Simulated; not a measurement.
How the band gap of Al2O3 (C2/m, No. 12; start mp-7048; the θ phase, a metastable alumina, not corundum) moves with the method

No measured value is used here.

```csv
level (code),value (eV),cell (Å³/atom)
LDA,4.84,9.16
PBE,4.46,9.66
PBEsol,4.54,9.42
PBE-D3(BJ),4.63,9.47
PBE-D4,4.64,9.45
```

Computed values are for a static lattice.  LDA, PBE, PBEsol, PBE-D3(BJ), PBE-D4: the gap is read on the k mesh or supercell of the run alone and can be too large. LDA, PBE, PBEsol, PBE-D3(BJ), PBE-D4: the relaxation could not lower the start's symmetry, so the cell can be a saddle point above a distorted one. Each level is taken at its own relaxed cell. The program's density-functional and Hartree–Fock values are scalar-relativistic unless marked +SOC, with PAW data made under PBE.

The start mp-7048 is a Materials Project structure.

The program is a quantum-chemistry and plane-wave code.
